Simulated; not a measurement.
The starting structures come from a database of crystals and need not be the phases stable at ambient conditions.

Where the default PAW files enter, the runs use the earlier of the program's two default sets.

Tunnelling through a barrier is set by its complex band structure: the current falls as exp(−2κd) with the smallest κ.

Input:

```
CdS
1.0
    3.89368     0.00000     0.00000
    0.00000     3.89368     0.00000
    1.94684    -1.94684     2.75325
Cd S
1 1
Direct
  0.00000   0.00000   0.00000
  0.50000   0.50000   0.00000
```

Space group of this cell: Fm-3m, rock salt. The cell is taken as given; by r2SCAN its mean pressure is -2.2 GPa.

Transport runs along the normal of the first two printed cell vectors, the (001) plane of the conventional cell.

No gap correction and no spin-orbit coupling; mid-gap is the computed energy nearest the middle.

Problem. State the band gap and the smallest decay constant κ at mid-gap according to r2SCAN.

Solution. Gap 0.74 eV on a 12×12×12 mesh; κ = 0.126 1/Å, at (0.500, 0.500) of the in-plane reciprocal vectors. At the zone centre the slowest state has κ = 0.15 1/Å.
